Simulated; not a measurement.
InP (I-4m2), PBEsol with spin-orbit coupling, rigid bands: Condition of this run: uniaxial stress zz = -1 GPa (compression positive) (the target of the relaxation). band gap 0.48 eV, N_c = 2.82e17 cm⁻³ and N_v = 1.16e19 cm⁻³ at 300 K, conductivity masses along x (a = (0.00, 2.92, 2.99) Å; b = (2.92, 0.00, 2.99) Å; c = (2.92, 2.92, 0.00) Å) of 0.0521 mₑ (electrons) and 0.439 mₑ (holes). Take k_BT = 0.02585 eV.

Task: Find the intrinsic carrier density and the intrinsic Fermi level.

Result: n_i = √(N_c N_v) exp(−E_g/2k_BT) = 1.81e18 × exp(−9.28) = 1.7e14 cm⁻³. The level lies (k_BT/2) ln(N_v/N_c) = 48 meV from mid-gap (positive towards the conduction band). Each 0.1 eV added to the gap lowers n_i by a factor of 6.9.

Task: What thermal injection velocity √(2k_BT/πm) limits a ballistic channel along the direction named?

Result: 2.36e7 cm/s for electrons and 8.12e6 cm/s for holes, a ratio of √(m_h/m_e) = 2.90, for dilute carriers.

Rigid, parabolic bands with the computed gap; masses take one relaxation time for all states.
